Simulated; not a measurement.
Starting structure for Ti on the 1x1 (110) surface of bcc Ta, one in a 2x2 cell, started at the site 'bridge Ta-Ta (span 3.3 Å)'.

```yaml
crystal:
  lattice:
    - [5.74873, 0.00000, 0.00000]
    - [-1.91624, 5.41995, 0.00000]
    - [0.00000, 0.00000, 26.50000]
  atoms:
    - { symbol: Ta, position: [0.25000, 0.25000, 0.37115] }
    - { symbol: Ta, position: [0.25000, 0.75000, 0.37115] }
    - { symbol: Ta, position: [0.75000, 0.25000, 0.37115] }
    - { symbol: Ta, position: [0.75000, 0.75000, 0.37115] }
    - { symbol: Ta, position: [0.00000, 0.00000, 0.45545] }
    - { symbol: Ta, position: [0.00000, 0.50000, 0.45545] }
    - { symbol: Ta, position: [0.50000, 0.00000, 0.45545] }
    - { symbol: Ta, position: [0.50000, 0.50000, 0.45545] }
    - { symbol: Ta, position: [0.25000, 0.25000, 0.54455] }
    - { symbol: Ta, position: [0.25000, 0.75000, 0.54455] }
    - { symbol: Ta, position: [0.75000, 0.25000, 0.54455] }
    - { symbol: Ta, position: [0.75000, 0.75000, 0.54455] }
    - { symbol: Ta, position: [0.00000, 0.00000, 0.62885] }
    - { symbol: Ta, position: [0.00000, 0.50000, 0.62885] }
    - { symbol: Ta, position: [0.50000, 0.00000, 0.62885] }
    - { symbol: Ta, position: [0.50000, 0.50000, 0.62885] }
    - { symbol: Ti, position: [0.25000, 0.25000, 0.74054] }
```

Level of theory: PBE (plane waves to 420 eV, PAW).

Slab: 17 atoms, 6.8 Å thick at the start under the adsorbate (thin: gaps and levels are the slab's own); k 5x5x1, smearing 0.1 eV, dipole-corrected; 8 atoms held, the rest relaxed; held to the start's symmetry, so lower structures may exist; spin-polarised, no spin-orbit, no U, no dispersion correction. Held atoms (counted from 1): 1, 2, 3, 4, 5, 6, 7, 8.

### Question
Which atoms move most when this structure relaxes, how far, and what energy is gained?

### Answer
the energy falls by 1.92 eV. The run ends with a moment of 0.9 μB a cell. At the end it is bonded to 4 Ta. In PBE it is, or lies within 0.03 eV of, the lowest of the starts that converged. Moves over a fifth of the largest (Å, atoms counted from 1):

```csv
atom,Δx,Δy,Δz
Ti17,0.00,0.00,-1.01
```

Path of the relaxation:

```
step  E − E_final (eV)  largest force component (eV/Å)
----  ----------------  ------------------------------
1                1.920                           2.043
2                1.300                           2.265
3                0.803                           2.110
4                0.402                           1.578
5                0.130                           1.005
6                0.017                           0.231
7                0.001                           0.064
8                0.000                           0.016
```
